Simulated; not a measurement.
# Se, response to strain

Start from Se (space group P3_121, No. 152; made of chains).

```
CELL_PARAMETERS angstrom
      4.53455     0.00000     0.00000
     -2.26727     3.92703     0.00000
      0.00000     0.00000     5.04146
ATOMIC_POSITIONS crystal
  Se 0.21814 0.00000 0.83333
  Se 0.00000 0.21814 0.16667
  Se 0.78186 0.78186 0.50000
```

Cartesian axes are those of the cell as printed.

Strains are applied to the cell and any free atomic positions relax; under biaxial strain the out-of-plane vector relaxes too; under stress the whole cell relaxes.

Computed with PBE, PAW, 420 eV (scalar-relativistic without spin-orbit coupling).

Base values:

- Band gap = 1.04 eV

The aim is a band gap between 0.81 eV and 0.88 eV. Which of these changes reaches it?
(A) biaxial strain −3.23 %, plane normal [001], relaxed out of plane
(B) uniaxial stress, 2 GPa tension along z
(C) uniaxial strain ε_yy = −1.76 %

A, biaxial strain −3.23 %, plane normal [001], relaxed out of plane. It gives 0.86 eV; uniaxial strain ε_yy = −1.76 % gives 1.01 eV; uniaxial stress, 2 GPa tension along z gives 0.62 eV. Changes not listed may reach it too

Beyond what the load breaks, stability against distortions was not tested. No dispersion term is included, though the crystal is made of layers, chains or molecules, so its spacings can come out too wide.
